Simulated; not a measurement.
Consider Cd in the hcp (Mg type) structure (space group P6_3/mmc, No. 194; a = 3.029 Å, c = 5.759 Å; relaxed with 0.1 eV smearing). Axes: x lies along a and z along c of the hexagonal cell.

Computed with Kohn–Sham DFT with the PBE functional, run with PAW and 420 eV plane waves, spin-orbit coupling left out.

Perturbation: an isotropic linear strain of +3.00 %, atoms relaxed at fixed cell.

Problem. Predict the stress tensor and what it implies for the stiffness.

Solution. Stress of the strained cell less that of the base (GPa, compression positive):
```
   -3.2     0.0     0.0
    0.0    -3.2     0.0
    0.0     0.0    -2.2
```

Then B = −ΔP/(ΔV/V₀) with ΔV/V₀ = 0.0927 gives secant stiffness values (nonlinear terms included at this strain): B (at held cell shape, above the free-shape value) ≈ 31 GPa.

As a check, the harmonic strain energy −½ V₀ Δσ:ε is 19 meV/atom; the computed energy rise is 21 meV/atom.

Whether these cells are dynamically stable was not tested.
